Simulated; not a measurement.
## Response to strain in CaSe

The parent structure is CaSe in the rock salt structure (space group Fm-3m, No. 225; a = 5.958 Å). Axes: x, y, z lie along the cube axes.

Strains are applied to the cell and any free atomic positions relax.

Calculations: PBE, without spin-orbit coupling.

Candidates:
(a) uniaxial strain ε_zz = −3.00 %
(b) uniaxial strain ε_zz = −2.00 %
(c) uniaxial strain ε_zz = −0.50 %
(d) uniaxial strain ε_zz = −1.50 %
(e) uniaxial strain ε_zz = +2.50 %

Notes on the quantities. energy relative to the base: free energy F.

Task: Order them by energy relative to the base, lowest first.

Result: (c) uniaxial strain ε_zz = −0.50 % (+0.2 meV/atom), (d) uniaxial strain ε_zz = −1.50 % (+2.1 meV/atom), (b) uniaxial strain ε_zz = −2.00 % (+3.8 meV/atom), (e) uniaxial strain ε_zz = +2.50 % (+4.8 meV/atom), (a) uniaxial strain ε_zz = −3.00 % (+8.8 meV/atom)

No phonon test of stability was made.
